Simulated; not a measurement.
Surface energy of the (210) surface of fcc Rh in its 1x1 cell, outermost plane spacing 0.86 Å in the ideal cut, worked from total energies, which count from the potentials' own zero.

Calculation: PBE (plane waves to 420 eV, PAW).

Slab: 13 atoms, 10.3 Å thick at the start (thin: gaps and levels are the slab's own); k 11x9x1, smearing 0.1 eV, dipole-corrected; all atoms relaxed; held to the part of the start's symmetry that mesh and held atoms allow; no spin, no spin-orbit, no U.

| quantity | value |
|---|---|
| slab, Rh13 | -83232.3290 eV |
| bulk cell, Rh, on the slab's in-plane mesh | -6402.8886 eV |
| area of one face | 16.400 Å² |

### Question
What surface energy follows, as the mean over the slab's two faces?

### Answer
the slab holds N = 13 bulk cells, so E(slab) − N·E(bulk) = 5.223 eV. Divided by 2A = 32.80 Å² this is 159.2 meV/Å², and with 1 eV/Å² = 16.02 J/m², γ = 2.55 J/m².
